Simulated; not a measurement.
A computed series for AlP: point defects

The parent structure is a 16-atom supercell of AlP in the zinc blende structure (space group F-43m, No. 216; a = 5.479 Å) at its relaxed geometry.

One neutral defect a cell, atoms relaxed at fixed cell.

Method: r2SCAN (PAW, scalar-relativistic without spin-orbit coupling).

```tsv
change	pressure	largest displacement of a host atom from its site in the perfect cell
perfect supercell	0.0 GPa	–
Sb on a P site	4.4 GPa	0.14 Å
Al vacancy	-0.6 GPa	0.06 Å
P on a Al site (antisite)	?	?
Al on a P site (antisite)	3.0 GPa	0.12 Å
```

Q: Complete the table.

A: 
- P on a Al site (antisite), pressure: -0.4 GPa
- P on a Al site (antisite), largest displacement of a host atom from its site in the perfect cell: 0.02 Å

The magnetic state is the one reached from the starting moments; the real material's order can differ, and small cells can't hold many antiferromagnetic ones. The cell is small, so the values are those of an ordered compound at a high defect concentration; dilute-limit values will differ. A case with no gap was solved on a k-mesh chosen for an insulator, which is coarse for it. Starting moments died away, wholly or in part, for Sb on a P site and P on a Al site (antisite); another magnetic solution may exist.
